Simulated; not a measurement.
Base system: KNbO3 (space group P4mm, No. 99).

```yaml
crystal:
  lattice:
    - [3.97498, 0.00000, 0.00000]
    - [0.00000, 3.97498, 0.00000]
    - [0.00000, 0.00000, 4.11021]
  atoms:
    - { symbol: Nb, position: [0.50000, 0.50000, 0.45275] }
    - { symbol: K, position: [0.00000, 0.00000, 0.93551] }
    - { symbol: O, position: [0.50000, 0.50000, 0.90125] }
    - { symbol: O, position: [0.50000, 0.00000, 0.40825] }
    - { symbol: O, position: [0.00000, 0.50000, 0.40825] }
```

Cartesian axes are those of the cell as printed.

Method: DFT with r2SCAN, PAW potentials and a 500 eV plane-wave cutoff, no spin-orbit coupling, earlier PAW set.

Modification: every lattice vector is shortened by 2.40 %; the atoms relax in the strained cell.

Q: Predict the stress tensor and what it implies for the stiffness.

A: Stress of the strained cell less that of the base (GPa, compression positive):
```
  15.66    0.00    0.00
   0.00   15.66    0.00
   0.00    0.00    9.75
```

Then B = −ΔP/(ΔV/V₀) with ΔV/V₀ = -0.0703 gives secant stiffness values (nonlinear terms included at this strain): B (at held cell shape, above the free-shape value) ≈ 195 GPa.

As a check, the harmonic strain energy −½ V₀ Δσ:ε is 40 meV/atom; the computed energy rise is 36 meV/atom.

No phonon test of stability was made. This is not the structure that KNbO3 has at room temperature and ambient pressure.
